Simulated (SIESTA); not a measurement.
A self-consistent single point of CuZn (P1, 2 atoms in the cell) with SIESTA.

Computed with GGA PBE, numerical atomic orbitals DZP, PseudoDojo PBE standard norm-conserving potentials (rewritten from UPF to PSML) run with SIESTA.

The change in words: atoms moved at random. Reference geometry:
```xyz
2
Lattice="2.9928 0.0000 0.0000 0.0000 2.9928 0.0000 0.0000 0.0000 2.9928" Properties=species:S:1:pos:R:3 pbc="T T T"
Zn     1.4964     1.4964     1.4964
Cu     0.0000     0.0000     0.0000
```

Reference input (self-consistent single point, DFT, GGA PBE, numerical atomic orbitals DZP, PseudoDojo PBE standard norm-conserving potentials (rewritten from UPF to PSML)): XC.functional = GGA; XC.authors = PBE; potentials = PseudoDojo PBE standard; PAO.BasisSize = DZP; PAO.EnergyShift = 0.005 Ry; MeshCutoff = 400 Ry; kgrid.MonkhorstPack = 7 7 7; OccupationFunction = MP; OccupationMPOrder = 0; ElectronicTemperature = 3156.43 K; MaxSCFIterations = 150; SCF.Mixer.Method = Pulay. This run's input differs from it in these lines:

```diff
@@ -18,4 +18,4 @@
 %block AtomicCoordinatesAndAtomicSpecies
-     2.827762551    2.827762551    2.827762551  1
-     0.000000000    0.000000000    0.000000000  2
+     2.878933742    2.810914742    2.817955871  1
+    -0.051171191    0.016847809    0.009806681  2
 %endblock AtomicCoordinatesAndAtomicSpecies
```

Output, abridged:

```
        iscf     Eharris(eV)        E_KS(eV)     FreeEng(eV)     dDmax    Ef(eV) dHmax(eV)
   scf:    1   -10806.539730   -10832.197520   -10832.223562  6.516652  1.885809 21.754863
   scf:    2   -10850.361696   -10844.958006   -10844.972949  2.055993 -0.042009  9.842929
   scf:    3   -10846.746900   -10846.057604   -10846.072252  0.448172 -0.244314  2.851109
   scf:    4   -10846.233387   -10846.171645   -10846.185959  0.174011 -0.434874  0.322219
   scf:    5   -10846.158982   -10846.168225   -10846.182420  0.070817 -0.590839  0.574711
   [... 2 lines left out ...]
   scf:    8   -10846.173749   -10846.173764   -10846.188028  0.002024 -0.570508  0.012475
   scf:    9   -10846.173772   -10846.173768   -10846.188032  0.000526 -0.570819  0.006237
   scf:   10   -10846.173772   -10846.173771   -10846.188032  0.000546 -0.571078  0.000780
   scf:   11   -10846.173770   -10846.173771   -10846.188032  0.000058 -0.571081  0.000009
SCF Convergence by DM+H criterion
max |DM_out - DM_in|         :     0.0000580051
max |H_out - H_in|      (eV) :     0.0000094666
SCF cycle converged after 11 iterations

Using DM_out to compute the final energy and forces

siesta: E_KS(eV) =           -10846.1738

siesta: E_KS - E_eggbox =    -10846.1738

siesta: Atomic forces (eV/Ang):
     1   -0.242470    0.082618    0.048984
     2    0.237531   -0.079169   -0.045663
   Tot   -0.004939    0.003449    0.003321
   Max    0.242470
   Res    0.148768    sqrt( Sum f_i^2 / 3N )
   Max    0.242470    constrained

Stress tensor Voigt[x,y,z,yz,xz,xy] (kbar):       59.68       59.87       59.76        1.05        0.53        1.26
(Free)E + p*V (eV/cell)   -10847.1881
Target enthalpy (eV/cell)   -10846.1880

siesta: Program's energy decomposition (eV):
siesta: FreeEng =    -10846.188032

   [... lines left out ...]
siesta:     0.037251    0.000788    0.000331
siesta:     0.000788    0.037370    0.000652
siesta:     0.000331    0.000652    0.037301

siesta: Cell volume =         26.805394 Ang**3

siesta: Pressure (static):
siesta:                Solid            Molecule  Units
siesta:          -0.00040633         -0.00038165  Ry/Bohr**3
siesta:          -0.03730743         -0.03504169  eV/Ang**3
siesta:         -59.77309930        -56.14297870  kBar
```

The run converged in 11 iterations. Against the reference run the free energy goes up by 3.9 meV/atom, the pressure goes from -6.46 to -5.98 GPa and the largest force goes from 0.000 to 0.261 eV/Å.

The starting cell has typed, rounded lattice constants, without a prior relaxation at this level. Its lattice was rescaled by a random factor within 2.5 % of one. For this run, on top of that: atoms moved at random. Spin polarisation is off. Values carry the incompleteness of an atom-centred basis. With a pressure of about -6 GPa the cell is away from its equilibrium volume at this level.
